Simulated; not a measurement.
# A computed series for HfO2: response to strain

Start from HfO2 (space group P4_2/nmc, No. 137).

```yaml
crystal:
  lattice:
    - [3.56753, 0.00000, 0.00000]
    - [0.00000, 3.56753, 0.00000]
    - [0.00000, 0.00000, 5.16669]
  atoms:
    - { symbol: Hf, position: [0.00000, 0.00000, 0.00000] }
    - { symbol: Hf, position: [0.50000, 0.50000, 0.50000] }
    - { symbol: O, position: [0.00000, 0.50000, 0.20010] }
    - { symbol: O, position: [0.00000, 0.50000, 0.70010] }
    - { symbol: O, position: [0.50000, 0.00000, 0.29990] }
    - { symbol: O, position: [0.50000, 0.00000, 0.79990] }
```

Cartesian axes are those of the cell as printed.

Strains are applied to the cell and any free atomic positions relax; under biaxial strain the out-of-plane vector relaxes too.

Calculations: DFT with PBEsol, PAW potentials and a 420 eV plane-wave cutoff, no spin-orbit coupling, earlier PAW set.

Notes on the quantities. pressure: mean of the normal stresses, compression positive.

```json
[
 {"variant": "base", "pressure": "0.00 GPa", "space group": "P4_2/nmc (No. 137)", "smallest direct gap": "4.65 eV"},
 {"variant": "biaxial strain −2.42 %, plane normal [001], relaxed out of plane", "pressure": "…", "space group": "P4_2/nmc (No. 137)", "smallest direct gap": "4.63 eV"},
 {"variant": "biaxial strain −1.23 %, plane normal [001], relaxed out of plane", "pressure": "5.05 GPa", "space group": "P4_2/nmc (No. 137)", "smallest direct gap": "4.65 eV"},
 {"variant": "biaxial strain −0.14 %, plane normal [001], relaxed out of plane", "pressure": "0.55 GPa", "space group": "P4_2/nmc (No. 137)", "smallest direct gap": "4.65 eV"},
 {"variant": "isotropic strain +1.49 %", "pressure": "…", "space group": "P4_2/nmc (No. 137)", "smallest direct gap": "4.63 eV"},
 {"variant": "uniaxial strain ε_xx = +2.79 %", "pressure": "…", "space group": "Pmmn (No. 59)", "smallest direct gap": "4.49 eV"},
 {"variant": "uniaxial strain ε_xx = +5.25 %", "pressure": "-10.33 GPa", "space group": "Pmmn (No. 59)", "smallest direct gap": "4.28 eV"},
 {"variant": "uniaxial strain ε_zz = −2.61 %", "pressure": "4.68 GPa", "space group": "P4_2/nmc (No. 137)", "smallest direct gap": "4.43 eV"},
 {"variant": "tensor shear ε_xy = −0.91 %", "pressure": "0.01 GPa", "space group": "Ccce (No. 68)", "smallest direct gap": "4.57 eV"}
]
```

**Question.** Complete the table.

**Answer.** 
- biaxial strain −2.42 %, plane normal [001], relaxed out of plane, pressure: 10.26 GPa
- isotropic strain +1.49 %, pressure: -8.30 GPa
- uniaxial strain ε_xx = +2.79 %, pressure: -5.97 GPa

Spin-orbit coupling, missing from the scalar runs, can matter with Hf. No phonon test of stability was made. This is not the structure that HfO2 has at room temperature and ambient pressure.
